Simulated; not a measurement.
A working input for a (100) slab of CdSe (cut from a parent of space group no. 186; 16 atoms in the cell) (DFT, PBE, plane waves, PAW files):

Input:
```yaml
crystal:
  lattice:
    - [4.428593, 0.000000, 0.000000]
    - [0.000000, 14.498078, 0.000000]
    - [0.000000, 0.000000, 16.297600]
  atoms:
    - { symbol: Cd, position: [0.750000, 0.000000, 0.384075] }
    - { symbol: Cd, position: [0.750000, 0.500000, 0.384075] }
    - { symbol: Cd, position: [0.250000, 0.750180, 0.306794] }
    - { symbol: Cd, position: [0.250000, 0.250180, 0.461356] }
    - { symbol: Cd, position: [0.250000, 0.000000, 0.615925] }
    - { symbol: Cd, position: [0.250000, 0.500000, 0.615925] }
    - { symbol: Cd, position: [0.750000, 0.750180, 0.538644] }
    - { symbol: Cd, position: [0.750000, 0.250180, 0.693206] }
    - { symbol: Se, position: [0.750000, 0.812160, 0.384075] }
    - { symbol: Se, position: [0.750000, 0.312160, 0.384075] }
    - { symbol: Se, position: [0.250000, 0.563290, 0.306794] }
    - { symbol: Se, position: [0.250000, 0.063290, 0.461356] }
    - { symbol: Se, position: [0.250000, 0.812160, 0.615925] }
    - { symbol: Se, position: [0.250000, 0.312160, 0.615925] }
    - { symbol: Se, position: [0.750000, 0.563290, 0.538644] }
    - { symbol: Se, position: [0.750000, 0.063290, 0.693206] }
basis:
  ecutwfc: 420.0 eV
kpoints:
  mp_grid: { grid: [5, 2, 1] }
hamiltonian:
  xc: pbe
  pseudopotentials: { paw: { folder: ./paw }, kind: paw }
scf:
  occupations: { method: fermi_dirac, width: 0.1 eV }
output:
  forces: true
  eigenvalues: true
  stress: true
```

The run converged in 11 iterations: free energy E − TS (on the zero of these files) -109794.8615 eV; gap on the k-point mesh 0.60 eV; pressure averaged over the cell with its vacuum -0.88 GPa; largest force (vector length) 1.325 eV/Å. Each of these slips is then made, one at a time:

(1)
```diff
+  hubbard:
+    sites:
+      - { species: Ni, l: d, u_eff: 4.0 }
+    projectors: ortho-atomic
```

(2)
```diff
+  max_iter: 40
+  convergence: { dr2_threshold: 1.0e-22 eV }
```

Task: What happens in each case?

Result: 
(1) A Hubbard U for an element that is not in the cell. The program stopped before any SCF iteration, with the message: Error: inconsistent input (hamiltonian.hubbard.sites[].species, crystal.atoms): hamiltonian.hubbard: Ni is not a species of this cell.

(2) A threshold far tighter than needed, beside a limit on iterations. The run converged in 28 iterations, and against the sound input the free energy hardly moves (within 1 meV/atom), the largest force stays at 1.325 eV/Å and the gap on the mesh stays at 0.602 eV. It cost iterations: the sound input took 11.

The starting cell was generated: these elements placed on a structure prototype, without a prior relaxation; it need not be a known phase or ordering of this composition. The slab is cut from that crystal, and its faces are unrelaxed. Its lattice was rescaled in the plane by a random factor within 2.5 % of one. Spin polarisation is off, though cut faces can carry moments; a gap of a slab can lie between surface states. In the base run, forces exceed 1 eV/Å.

Left out of this page: 2 runs of the series stopped by limits of time or memory; 3 runs of the series outside the window shown, repeating another row's setting, or not comparable.
